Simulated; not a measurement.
The parent structure is SnO$_{2}$ in the rutile structure (space group P4_2/mnm, No. 136; a = 4.8275 Å, c = 3.2382 Å). Axes: x, y, z lie along a, b, c of the conventional cell.

(Cell as relaxed with PBE.)

Levels (PAW): PBE (420 eV, no SOC); r2SCAN (500 eV, no SOC).

Each level relaxes its own structure.

```
base                      PBE    r2SCAN
-------------------  --------  --------
volume per atom      12.58 Å³  12.09 Å³
lattice parameter a   4.828 Å   4.760 Å
```

One thing is altered: tensor shear ε_xy = +0.89 % (engineering shear γ = 0.0178), atoms relaxed at fixed cell.

```json
[
 {"quantity": "stress (xx, yy, zz, yz, xz, xy; compression positive)", "PBE": "(0.08, 0.08, 0.07, 0.00, 0.00, -3.16) GPa", "r2SCAN": "?"},
 {"quantity": "shortest interatomic distance", "PBE": "2.076 Å", "r2SCAN": "?"},
 {"quantity": "energy relative to the base (free energy F)", "PBE": "+2.2 meV/atom", "r2SCAN": "?"}
]
```

Q: Predict the r2SCAN column.

A: 
- stress (xx, yy, zz, yz, xz, xy; compression positive), r2SCAN: (0.09, 0.09, 0.08, 0.00, 0.00, -3.64) GPa
- shortest interatomic distance, r2SCAN: 2.043 Å
- energy relative to the base (free energy F), r2SCAN: +2.4 meV/atom

PBE's shortest interatomic distance lies 0.033 Å above r2SCAN's (1.6 %). Neither level is exact; r2SCAN is the comparison here, not a measurement.

The cells carry an imposed strain or load. Stability against distortions was not tested.
